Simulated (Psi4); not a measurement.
Psi4 1.11, M06-L/def2-svp: Y(OH)(NH2)2 ([NH2][Y]([NH2])[OH]), 9 atoms. The geometry is a generated start, not checked to be a minimum at this level.

| Item | Result |
|---|---|
| task | gradient |
| method | m06-l |
| basis | def2-svp |
| memory | 7 GB |
| scf_type | df (default) |
| guess | auto, which took SAD (default) |
| diis_max_vecs | 10 (default) |
| scf_initial_accelerator | adiis (default) |
| e_convergence | 1e-08 (default) |
| d_convergence | 1e-08 (default) |
| effective core potentials | those of the basis set, past Kr |
| basis functions (reference run) | 98 |
| grid points (reference run) | 1658248 |

```xyz
9

Y      0.6633     0.1890     0.2586
O      1.6473    -0.9726    -1.0213
H      2.1380    -0.6358    -1.7806
N     -0.3253    -0.7894     1.8338
H     -0.2756    -1.8068     1.8861
H     -1.2664    -0.5314     2.1311
N     -0.5296     1.5183    -0.8592
H     -1.5014     1.6619    -0.5791
H     -0.5503     1.3669    -1.8694
```
Charge 0, spin multiplicity 1.

Differences are taken against the run with dft_radial_points = 200, dft_spherical_points = 974, dft_pruning_scheme = none (default); no run here is proven converged. Each setting ran once; only counts and results are compared.

Settings tried, all else as in the reference:
- dft_radial_points = 50, dft_spherical_points = 194
- dft_radial_points = 25, dft_spherical_points = 50
- dft_radial_points = 75 (default), dft_spherical_points = 302 (default)
- dft_radial_points = 75 (default), dft_spherical_points = 434
- dft_radial_points = 35, dft_spherical_points = 110
- dft_radial_points = 75 (default), dft_spherical_points = 302 (default), dft_pruning_scheme = treutler
- dft_radial_points = 99, dft_spherical_points = 590
- dft_radial_points = 99, dft_spherical_points = 590, dft_pruning_scheme = robust
- dft_radial_points = 99, dft_spherical_points = 590, dft_pruning_scheme = treutler
- dft_radial_points = 75 (default), dft_spherical_points = 302 (default), dft_pruning_scheme = robust
- dft_radial_points = 150, dft_spherical_points = 770

### Question
Which settings reproduce the reference to 1.0 meV/atom in energy, 10 meV/Å in forces (largest component)?

### Answer
Within it: dft_radial_points = 150, dft_spherical_points = 770. Outside: dft_radial_points = 99, dft_spherical_points = 590; dft_radial_points = 99, dft_spherical_points = 590, dft_pruning_scheme = robust; dft_radial_points = 99, dft_spherical_points = 590, dft_pruning_scheme = treutler; dft_radial_points = 75 (default), dft_spherical_points = 302 (default), dft_pruning_scheme = robust; dft_radial_points = 75 (default), dft_spherical_points = 302 (default); dft_radial_points = 75 (default), dft_spherical_points = 434; dft_radial_points = 75 (default), dft_spherical_points = 302 (default), dft_pruning_scheme = treutler; dft_radial_points = 50, dft_spherical_points = 194; dft_radial_points = 35, dft_spherical_points = 110; dft_radial_points = 25, dft_spherical_points = 50.

```json
[
 {"setting": "the reference", "grid points": "1658248", "energy against the reference": "—", "difference in forces (largest component)": "—"},
 {"setting": "dft_radial_points = 150, dft_spherical_points = 770", "grid points": "988430", "energy against the reference": "−0.021 meV/atom", "difference in forces (largest component)": "2.8 meV/Å"},
 {"setting": "dft_radial_points = 99, dft_spherical_points = 590", "grid points": "501508", "energy against the reference": "−0.33 meV/atom", "difference in forces (largest component)": "33 meV/Å"},
 {"setting": "dft_radial_points = 99, dft_spherical_points = 590, dft_pruning_scheme = robust", "grid points": "369500", "energy against the reference": "−0.33 meV/atom", "difference in forces (largest component)": "33 meV/Å"},
 {"setting": "dft_radial_points = 99, dft_spherical_points = 590, dft_pruning_scheme = treutler", "grid points": "290972", "energy against the reference": "+0.093 meV/atom", "difference in forces (largest component)": "35 meV/Å"},
 {"setting": "dft_radial_points = 75 (default), dft_spherical_points = 302 (default), dft_pruning_scheme = robust", "grid points": "141677", "energy against the reference": "+2.7 meV/atom", "difference in forces (largest component)": "260 meV/Å"},
 {"setting": "dft_radial_points = 75 (default), dft_spherical_points = 302 (default)", "grid points": "195551", "energy against the reference": "+2.7 meV/atom", "difference in forces (largest component)": "260 meV/Å"},
 {"setting": "dft_radial_points = 75 (default), dft_spherical_points = 434", "grid points": "280939", "energy against the reference": "+2.8 meV/atom", "difference in forces (largest component)": "260 meV/Å"},
 {"setting": "dft_radial_points = 75 (default), dft_spherical_points = 302 (default), dft_pruning_scheme = treutler", "grid points": "118445", "energy against the reference": "+3.0 meV/atom", "difference in forces (largest component)": "260 meV/Å"},
 {"setting": "dft_radial_points = 50, dft_spherical_points = 194", "grid points": "84902", "energy against the reference": "+9.6 meV/atom", "difference in forces (largest component)": "540 meV/Å"},
 {"setting": "dft_radial_points = 35, dft_spherical_points = 110", "grid points": "33764", "energy against the reference": "+15 meV/atom", "difference in forces (largest component)": "1600 meV/Å"},
 {"setting": "dft_radial_points = 25, dft_spherical_points = 50", "grid points": "11014", "energy against the reference": "+87 meV/atom", "difference in forces (largest component)": "1800 meV/Å"}
]
```

Total energies are compared; such shifts often cancel in part in energy differences. The gradients leave out the derivatives of the grid weights. No test of the SCF solution's stability was run. The tolerance is a choice made for this comparison.
